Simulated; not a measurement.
```yaml
crystal:
  lattice:
    - [3.37198, 0.00000, 0.00000]
    - [-1.68599, 2.92022, 0.00000]
    - [0.00000, 0.00000, 44.70000]
  atoms:
    - { symbol: S, position: [0.66667, 0.33333, 0.20862] }
    - { symbol: Ti, position: [0.00000, 0.00000, 0.24069] }
    - { symbol: S, position: [0.33333, 0.66667, 0.27253] }
    - { symbol: S, position: [0.00000, 0.00000, 0.33843] }
    - { symbol: Ti, position: [0.33333, 0.66667, 0.37033] }
    - { symbol: S, position: [0.66667, 0.33333, 0.40221] }
    - { symbol: S, position: [0.33333, 0.66667, 0.46812] }
    - { symbol: Ti, position: [0.66667, 0.33333, 0.50001] }
    - { symbol: S, position: [0.00000, 0.00000, 0.53189] }
    - { symbol: S, position: [0.66667, 0.33333, 0.59778] }
    - { symbol: Ti, position: [0.00000, 0.00000, 0.62967] }
    - { symbol: S, position: [0.33333, 0.66667, 0.66157] }
    - { symbol: S, position: [0.00000, 0.00000, 0.72747] }
    - { symbol: Ti, position: [0.33333, 0.66667, 0.75931] }
    - { symbol: S, position: [0.66667, 0.33333, 0.79138] }
```

All values below come from PBE+D3(BJ) (plane waves to 420 eV, PAW). Spin–orbit coupling is left out; the runs are not spin-polarised. Its k-point mesh 12×12×1, Fermi–Dirac width 0.05 eV. A dipole correction is on.

**Question.** Name the layers and their stacking, and give its main results.

**Answer.** 5 layers of TiS2, started at parallel, shifted by (1/3,2/3) (TiS2 octahedral (1T); facing atoms over hollows or bridges).
* **step of the vacuum level across the stack (top less bottom)**: 0.00 eV
* **work functions of the lower and upper faces**: 5.84 and 5.84 eV
